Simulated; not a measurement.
Surface energy of the (110) surface of TiAl3 in its 1x1 cell (cut with top plane Al + Ti, bottom plane 2 Al), outermost plane spacing 1.36 Å in the ideal cut, worked from total energies, which count from the potentials' own zero.

Level of theory: PBEsol, at the PBE geometry (plane waves to 420 eV, PAW).

Model: 16-atom slab, Al12Ti4, 9.5 Å thick at the start (thin: gaps and levels are the slab's own), 8x8x1 mesh, Fermi-Dirac 0.1 eV, dipole correction, single point; on the structure that PBE left under its start's symmetry; no spin, no spin-orbit, no U.

| quantity | value |
|---|---|
| slab, Al12Ti4 | -16190.8030 eV |
| bulk cell, Al3Ti, on the slab's in-plane mesh | -4049.1468 eV |
| area of one face | 23.442 Å² |

Task: What surface energy follows, as the mean over the slab's two faces?

Result: the slab holds N = 4 bulk cells, so E(slab) − N·E(bulk) = 5.784 eV. Divided by 2A = 46.88 Å² this is 123.4 meV/Å², and with 1 eV/Å² = 16.02 J/m², γ = 1.98 J/m².
